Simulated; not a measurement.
HfSi (space group Pnma, No. 62)

```yaml
crystal:
  lattice:
    - [6.89986, 0.00000, 0.00000]
    - [0.00000, 3.79244, 0.00000]
    - [0.00000, 0.00000, 5.24925]
  atoms:
    - { symbol: Hf, position: [0.67557, 0.25000, 0.37378] }
    - { symbol: Hf, position: [0.32443, 0.75000, 0.62622] }
    - { symbol: Hf, position: [0.82443, 0.75000, 0.87378] }
    - { symbol: Hf, position: [0.17557, 0.25000, 0.12622] }
    - { symbol: Si, position: [0.54330, 0.25000, 0.85975] }
    - { symbol: Si, position: [0.45670, 0.75000, 0.14025] }
    - { symbol: Si, position: [0.95670, 0.75000, 0.35975] }
    - { symbol: Si, position: [0.04330, 0.25000, 0.64025] }
```

Calculations: PBE, scalar-relativistic without spin-orbit coupling, earlier PAW set. Γ-centred 7×12×9 mesh, Fermi–Dirac width 0.05 eV.

The volume per atom is 17.17 Å³, the density is 9.99 g/cm³ and the band gap is zero. The total energy is -8179.822 eV/atom (σ→0; compares only within this code and set-up).

Stability against distortions was not tested. All final runs are without spin polarisation.
